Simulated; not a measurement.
zinc blende GaSb, (001) cell, strained to GaSb -2.0% (held in plane at the lattice of GaSb strained by -2 %): strain -1.89 and -1.89 % in plane, +1.50 % along the normal after relaxing.

```yaml
crystal:
  lattice:
    - [4.31164, 0.00000, 0.00000]
    - [0.00000, 4.31164, 0.00000]
    - [0.00000, 0.00000, 6.30852]
  atoms:
    - { symbol: Ga, position: [0.00000, 0.00000, 0.00000] }
    - { symbol: Sb, position: [0.50000, 0.00000, 0.25000] }
    - { symbol: Ga, position: [0.50000, 0.50000, 0.50000] }
    - { symbol: Sb, position: [0.00000, 0.50000, 0.75000] }
```

Values marked by level come from PBE (plane waves to 420 eV, PAW); r2SCAN (plane waves to 500 eV, PAW); PBE with spin-orbit coupling (plane waves to 420 eV, PAW); HSE06 (plane waves to 420 eV, PAW); HSE06 with spin-orbit coupling (plane waves to 420 eV, PAW). Geometries and values that name no level are of the first. Values not marked SOC have no spin–orbit coupling. Its k-point mesh 7×7×5, Fermi–Dirac width 0.01 eV. HSE06 ran on meshes of its own (5×5×3, 4×4×3); its edges and gaps are taken over the mesh and over extra points off it, mostly where PBE has its edges.

All levels ran on one geometry.

```
level       mesh    gap (eV)  valence edge over the mean potential (eV)  conduction edge (eV)
---------  -----  ----------  -----------------------------------------  --------------------
PBE        7×7×5  under 0.05                                          –                     –
r2SCAN     7×7×5        0.20                                       2.30                  2.50
HSE06      5×5×3        0.55                                       2.15                  2.70
PBE+SOC    7×7×5  under 0.05                                          –                     –
HSE06+SOC  4×4×3        0.32                                       2.40                  2.72
```
